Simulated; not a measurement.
```yaml
crystal:
  lattice:
    - [-5.86408, -0.00310, -5.71694]
    - [5.86454, 0.00854, -5.71741]
    - [-0.00788, -8.18154, -5.71330]
  atoms:
    - { symbol: La, position: [0.34226, 0.89247, 0.75211] }
    - { symbol: La, position: [0.84748, 0.38846, 0.75202] }
    - { symbol: La, position: [0.15773, 0.60753, 0.24789] }
    - { symbol: La, position: [0.65252, 0.11154, 0.24798] }
    - { symbol: La, position: [0.14774, 0.10017, 0.24661] }
    - { symbol: La, position: [0.63955, 0.59242, 0.24929] }
    - { symbol: La, position: [0.35226, 0.39983, 0.75339] }
    - { symbol: La, position: [0.86045, 0.90758, 0.75071] }
    - { symbol: Sc, position: [0.50156, 0.50111, 0.99855] }
    - { symbol: Sc, position: [0.99844, 0.99889, 0.00145] }
    - { symbol: Sc, position: [0.00023, 0.50063, 0.00060] }
    - { symbol: Sc, position: [0.49977, 0.99937, 0.99940] }
    - { symbol: Sc, position: [0.25000, 0.75000, 0.50000] }
    - { symbol: Sc, position: [0.75000, 0.25000, 0.50000] }
    - { symbol: Lu, position: [0.75000, 0.75000, 0.50000] }
    - { symbol: Sc, position: [0.25000, 0.25000, 0.50000] }
    - { symbol: O, position: [0.46429, 0.77038, 0.55957] }
    - { symbol: O, position: [0.97350, 0.27154, 0.55388] }
    - { symbol: O, position: [0.03571, 0.72962, 0.44043] }
    - { symbol: O, position: [0.52650, 0.22846, 0.44612] }
    - { symbol: O, position: [0.32521, 0.52561, 0.44769] }
    - { symbol: O, position: [0.83122, 0.03735, 0.43880] }
    - { symbol: O, position: [0.17479, 0.97439, 0.55231] }
    - { symbol: O, position: [0.66878, 0.46265, 0.56120] }
    - { symbol: O, position: [0.98286, 0.77779, 0.94415] }
    - { symbol: O, position: [0.47915, 0.27599, 0.94811] }
    - { symbol: O, position: [0.51714, 0.72221, 0.05585] }
    - { symbol: O, position: [0.02086, 0.22401, 0.05189] }
    - { symbol: O, position: [0.22333, 0.92752, 0.05228] }
    - { symbol: O, position: [0.72260, 0.42604, 0.05689] }
    - { symbol: O, position: [0.27666, 0.57248, 0.94772] }
    - { symbol: O, position: [0.77740, 0.07396, 0.94311] }
    - { symbol: O, position: [0.69849, 0.65614, 0.75668] }
    - { symbol: O, position: [0.19038, 0.15728, 0.74991] }
    - { symbol: O, position: [0.80151, 0.84386, 0.24332] }
    - { symbol: O, position: [0.30962, 0.34272, 0.25009] }
    - { symbol: O, position: [0.40906, 0.94468, 0.24906] }
    - { symbol: O, position: [0.90795, 0.44716, 0.24975] }
    - { symbol: O, position: [0.09094, 0.55531, 0.75094] }
    - { symbol: O, position: [0.59205, 0.05284, 0.75025] }
```

Computed with PBE (plane waves to 420 eV, PAW). Spin–orbit coupling is left out; PBE gaps are too small against experiment. Its k-point mesh 3×3×3, Fermi–Dirac width 0.01 eV.

Give the composition and order of this alloy cell, and its volume, bond lengths and gap.

A 40-atom cell of La(Sc,Lu)O3 started in the GdFeO3-type perovskite structure, site fractions Sc 0.875, Lu 0.125, short-range order -0.14 in the first shell of the mixed sites (0 is random, a negative value favours unlike neighbours), space group P-1 at the end.
```
Quantity                                                                                                                                                                                                                   Value
----------------------------------------------  --------------------------------------------------------------------------------------------------------------------------------------------------------------------------------
volume per atom                                                                                                                                                                                                         13.72 Å³
La–O bonds                                                                                                                                                                          2.630 Å on average, from 2.380 to 2.979 (64)
La–Sc bonds                                                                                                                                                                         3.548 Å on average, from 3.334 to 3.819 (56)
O–Sc bonds                                                                                                                                                                          2.128 Å on average, from 2.088 to 2.147 (42)
La–Lu bonds                                                                                                                                                                          3.589 Å on average, from 3.395 to 3.827 (8)
check of the structure type                     not passed: over a tenth of the atoms count other neighbours than the ideal type within 1.2 times their shortest bond (scaled by covalent radii), so no mixing enthalpy is given
PBE gap over the mesh and listed points off it                                                                                                                                                                           3.86 eV
```
